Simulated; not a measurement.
Partial pair distribution functions of a relaxed model of amorphous gallium oxide (Ga$_{24}$O$_{36}$), broadened by 0.06 Å; density 4.73 g/cm³. The numbers are results of PBE, scalar-relativistic without spin-orbit coupling (plane waves to 420 eV, PAW), not measurements.

The cell was made by melting and quenching with the CHGNet potential and then relaxed with DFT. O atoms were pushed apart under 1.9 Å during the dynamics, to hinder bonds among them. The hot cell started wider than the set density and was brought back towards it in steps. It is the lowest in DFT energy of 8 quenches. It is a model cell: composition and starting density were chosen by hand, and all elements were melted together. No dispersion term was used. Its density started from a set value of 4.60 and ended at 4.73 g/cm³. The quench (nominally 88 K/ps over its main leg) was far faster than any real one, so the model tends to hold more defects than a real film. Values belong to this one cell and scatter from quench to quench. Volume and shape were free in the relaxation.

| r (Å) | g Ga-O | g Ga-Ga | g O-O |
|---|---|---|---|
| 1.60 | 0.00 | 0.00 | 0.00 |
| 1.70 | 0.34 | 0.00 | 0.00 |
| 1.80 | 4.52 | 0.00 | 0.00 |
| 1.90 | 9.79 | 0.00 | 0.00 |
| 2.00 | 5.00 | 0.00 | 0.00 |
| 2.10 | 1.24 | 0.00 | 0.00 |
| 2.20 | 0.25 | 0.00 | 0.00 |
| 2.30 | 0.02 | 0.00 | 0.00 |
| 2.40 | 0.05 | 0.00 | 0.11 |
| 2.50 | 0.19 | 0.00 | 0.61 |
| 2.60 | 0.25 | 0.09 | 1.09 |
| 2.70 | 0.21 | 0.25 | 1.82 |
| 2.80 | 0.11 | 0.58 | 2.72 |
| 2.90 | 0.16 | 1.30 | 3.41 |
| 3.00 | 0.23 | 1.75 | 2.56 |
| 3.10 | 0.36 | 2.48 | 2.26 |
| 3.20 | 0.39 | 3.02 | 1.78 |
| 3.30 | 0.41 | 3.36 | 1.13 |
| 3.40 | 0.69 | 2.82 | 1.00 |
| 3.50 | 1.05 | 2.01 | 0.76 |
| 3.60 | 1.08 | 1.19 | 0.41 |
| 3.70 | 1.06 | 0.97 | 0.55 |
| 3.80 | 1.15 | 0.55 | 0.71 |
| 3.90 | 1.22 | 0.28 | 0.79 |
| 4.00 | 1.25 | 0.33 | 0.58 |
| 4.10 | 1.47 | 0.26 | 0.41 |
| 4.20 | 1.37 | 0.55 | 0.55 |
| 4.30 | 1.36 | 0.55 | 0.55 |

Within 2.30 Å each Ga has 4.46 O neighbours on average.
